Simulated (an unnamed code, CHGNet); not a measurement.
For WCl6 (R-3, No. 148), the machine-learned potential CHGNet-r²SCAN (trained on r²SCAN data) gives:

* **equilibrium lattice constant a**: 6.309 Å
* **c axis length**: 17.506 Å

What does r²SCAN+rVV10 in the unnamed code (PAW) give for the same quantities?


- lattice constant a: 6.056 Å (decreases by 4.0 %)
- lattice parameter c: 16.628 Å (falls by 5.0 %)

Changes are worked out from the printed values.

Unless a cell is named, each level is at its own relaxed cell (CHGNet-r²SCAN 28.74, r²SCAN+rVV10 25.15 Å³/atom).

Levels without +SOC leave out spin–orbit coupling, which shifts energies and cells of such heavy elements.

The unnamed code's density-functional and Hartree–Fock values are scalar-relativistic unless marked +SOC, with PAW data made under PBE.

The unnamed code is an electronic-structure program.
